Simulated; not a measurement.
The starting structures come from a database of crystals and need not be the phases stable at ambient conditions.

 Where the default PAW files enter, the runs use the earlier of the program's two default sets.

# Evanescent states of (NH₄)₂NaInF₆ (Fm-3m, not sure to be the ambient phase, 18 atoms a cell, 9.0 Å³ an atom, -3 GPa at this level) along the normal of (111)

All values below come from r2SCAN (plane waves, PAW).

The gap is the functional's own. No spin-orbit coupling. Mid-gap values are interpolated on the energy grid.

Energies count from the valence-band top; κ is the least over a 6×6 mesh across the current.

```csv
E (eV),κ (1/Å),where
0.14,0.251,off Γ
0.41,0.353,Γ
0.68,0.397,Γ
0.94,0.429,Γ
1.22,0.452,Γ
1.49,(withheld),Γ
1.75,(withheld),Γ
2.02,(withheld),Γ
2.29,(withheld),Γ
2.56,(withheld),Γ
2.83,(withheld),Γ
3.10,(withheld),Γ
3.38,(withheld),Γ
3.65,(withheld),Γ
3.92,(withheld),Γ
4.18,0.429,Γ
4.46,(withheld),Γ
4.72,0.376,Γ
5.00,0.340,Γ
5.26,0.295,Γ
5.54,0.235,Γ
5.80,0.141,Γ
```

Task: What belongs in the gaps?

Result: 
- 1.49, κ (1/Å): 0.470
- 1.75, κ (1/Å): 0.482
- 2.02, κ (1/Å): 0.489
- 2.29, κ (1/Å): 0.493
- 2.56, κ (1/Å): 0.494
- 2.83, κ (1/Å): 0.491
- 3.10, κ (1/Å): 0.485
- 3.38, κ (1/Å): 0.476
- 3.65, κ (1/Å): 0.464
- 3.92, κ (1/Å): 0.449
- 4.46, κ (1/Å): 0.405
